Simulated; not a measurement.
Base system: FeNi$_{3}$ in the Cu3Au type structure (space group Pm-3m, No. 221; ferromagnetic).

```yaml
crystal:
  lattice:
    - [3.48907, 0.00000, 0.00000]
    - [0.00000, 3.48907, 0.00000]
    - [0.00000, 0.00000, 3.48907]
  atoms:
    - { symbol: Ni, position: [0.00000, 0.50000, 0.50000] }
    - { symbol: Ni, position: [0.50000, 0.50000, 0.00000] }
    - { symbol: Ni, position: [0.50000, 0.00000, 0.50000] }
    - { symbol: Fe, position: [0.00000, 0.00000, 0.00000] }
```

Level of theory: Kohn–Sham DFT with the PBEsol functional, run with PAW and 420 eV plane waves, spin-orbit coupling left out.

Each order is relaxed in cell and atoms; arrows give the starting signs on the magnetic atoms.

One change was made to it. Results:

| quantity | base | after |
|---|---|---|
| energy relative to the base (σ→0) (to 0.01 eV only: unlike meshes or grids) | 0.00 eV/atom | +0.23 eV/atom |
| shortest interatomic distance | 2.467 Å | 2.437 Å |

Problem. Name the change that was made.
(A) ↑↓↑↓↓↑↑↑ start, q = (0, 0, 1/2), 8 atoms
(B) non-magnetic
(C) ↑↑↑↑↑↓↓↓ start, q = (0, 1/2, 1/2), 8 atoms
(D) ↑↑↓↓↑↓↓↓ start, q = (0, 0, 1/2), 8 atoms
(E) ↑↓↑↓↑↓↑↑ start, q = (0, 0, 1/2), 8 atoms

Solution. B, non-magnetic. For comparison, the energy relative to the base in the other runs: ↑↓↑↓↑↓↑↑ start, q = (0, 0, 1/2), 8 atoms gives 0.00 eV/atom; ↑↑↓↓↑↓↓↓ start, q = (0, 0, 1/2), 8 atoms gives 0.00 eV/atom; ↑↓↑↓↓↑↑↑ start, q = (0, 0, 1/2), 8 atoms gives 0.00 eV/atom; ↑↑↑↑↑↓↓↓ start, q = (0, 1/2, 1/2), 8 atoms gives 0.00 eV/atom.

Other magnetic orders, which the real material may have, were not ruled out. No phonon test of stability was made. The starting order was lost, and the run ended in the ferromagnetic state of the base, for ↑↓↑↓↑↓↑↑ start, q = (0, 0, 1/2), 8 atoms, ↑↑↓↓↑↓↓↓ start, q = (0, 0, 1/2), 8 atoms, ↑↓↑↓↓↑↑↑ start, q = (0, 0, 1/2), 8 atoms and ↑↑↑↑↑↓↓↓ start, q = (0, 1/2, 1/2), 8 atoms; their 0.00 eV/atom is the energy of that ferromagnetic state, not of an antiparallel order. Spin-polarised in the final run: base, ↑↓↑↓↑↓↑↑ start, q = (0, 0, 1/2), 8 atoms, ↑↑↓↓↑↓↓↓ start, q = (0, 0, 1/2), 8 atoms, ↑↓↑↓↓↑↑↑ start, q = (0, 0, 1/2), 8 atoms and ↑↑↑↑↑↓↓↓ start, q = (0, 1/2, 1/2), 8 atoms; the other runs are not.
